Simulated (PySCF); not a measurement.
PySCF 2.14.0, HF/def2-svp: Cr(O)(NH)(NH2)2 ([NH]=[Cr]([NH2])([NH2])=[O]), 10 atoms. The geometry is a generated start, not checked to be a minimum at this level.

```
Property                                   Value
-------------------------------  ---------------
task                                      energy
method                                        hf
basis                                   def2-svp
mol.max_memory                           7000 MB
mf.init_guess                    minao (default)
mf.DIIS                          CDIIS (default)
mf.diis_space                        8 (default)
mf.conv_tol                      1e-09 (default)
basis functions (reference run)              112
```

```xyz
10

Cr     0.4949    -0.0544    -0.0725
O      1.9385     0.2597     0.4042
N      0.2411    -0.9575    -1.4115
H      0.4210    -1.5149    -2.2401
N     -0.3498     1.5396    -0.3758
H     -0.0404     2.4156     0.0401
H     -1.0853     1.7469    -1.0450
N     -0.3866    -0.9320     1.2692
H     -1.0840    -1.6647     1.1771
H     -0.1495    -0.8383     2.2542
```

The reference run uses exact four-centre integrals. Each setting ran once; only counts and results are compared.

Settings tried, all else as in the reference:
- COSX exchange (sgx_fit, pjs) with fitted J, mf.with_df.grids_level_i = 1, mf.with_df.grids_level_f = 2 (default)
- COSX exchange (sgx_fit, pjs) with fitted J, mf.with_df.grids_level_i = 1, mf.with_df.grids_level_f = 3
- density fitting, auxbasis = def2-universal-jfit
- COSX exchange (sgx_fit, pjs) with fitted J, mf.with_df.grids_level_i = 1, mf.with_df.grids_level_f = 1
- density fitting, auxbasis = autoaux
- COSX exchange (sgx_fit, pjs) with fitted J, mf.with_df.grids_level_i = 1, mf.with_df.grids_level_f = 4
- density fitting of J alone, exact K
- density fitting

Question: Which settings reproduce the reference to 1.0 meV/atom in energy?

Answer: Within it: COSX exchange (sgx_fit, pjs) with fitted J, mf.with_df.grids_level_i = 1, mf.with_df.grids_level_f = 2 (default); COSX exchange (sgx_fit, pjs) with fitted J, mf.with_df.grids_level_i = 1, mf.with_df.grids_level_f = 3; density fitting of J alone, exact K; COSX exchange (sgx_fit, pjs) with fitted J, mf.with_df.grids_level_i = 1, mf.with_df.grids_level_f = 4; density fitting; density fitting, auxbasis = autoaux. Outside: COSX exchange (sgx_fit, pjs) with fitted J, mf.with_df.grids_level_i = 1, mf.with_df.grids_level_f = 1; density fitting, auxbasis = def2-universal-jfit.

```json
[
 {"setting": "COSX exchange (sgx_fit, pjs) with fitted J, mf.with_df.grids_level_i = 1, mf.with_df.grids_level_f = 2 (default)", "energy against the reference": "−0.10 meV/atom"},
 {"setting": "COSX exchange (sgx_fit, pjs) with fitted J, mf.with_df.grids_level_i = 1, mf.with_df.grids_level_f = 3", "energy against the reference": "−0.22 meV/atom"},
 {"setting": "density fitting of J alone, exact K", "energy against the reference": "−0.24 meV/atom"},
 {"setting": "COSX exchange (sgx_fit, pjs) with fitted J, mf.with_df.grids_level_i = 1, mf.with_df.grids_level_f = 4", "energy against the reference": "−0.25 meV/atom"},
 {"setting": "density fitting", "energy against the reference": "+0.60 meV/atom"},
 {"setting": "density fitting, auxbasis = autoaux", "energy against the reference": "+0.65 meV/atom"},
 {"setting": "COSX exchange (sgx_fit, pjs) with fitted J, mf.with_df.grids_level_i = 1, mf.with_df.grids_level_f = 1", "energy against the reference": "−3.6 meV/atom"},
 {"setting": "density fitting, auxbasis = def2-universal-jfit", "energy against the reference": "+7300 meV/atom"}
]
```

Total energies are compared; such shifts often cancel in part in energy differences. sgx_fit (COSX, pjs=True) fits J as well, so its difference is the sum of the grid's shift in exchange and the fit's in Coulomb. def2-universal-jfit is made for Coulomb alone and misses functions that exchange needs. No test of the SCF solution's stability was run. Also tried and not ranked: density fitting, auxbasis = def2-universal-jkfit (same energy as a listed run). The tolerance is a choice made for this comparison.
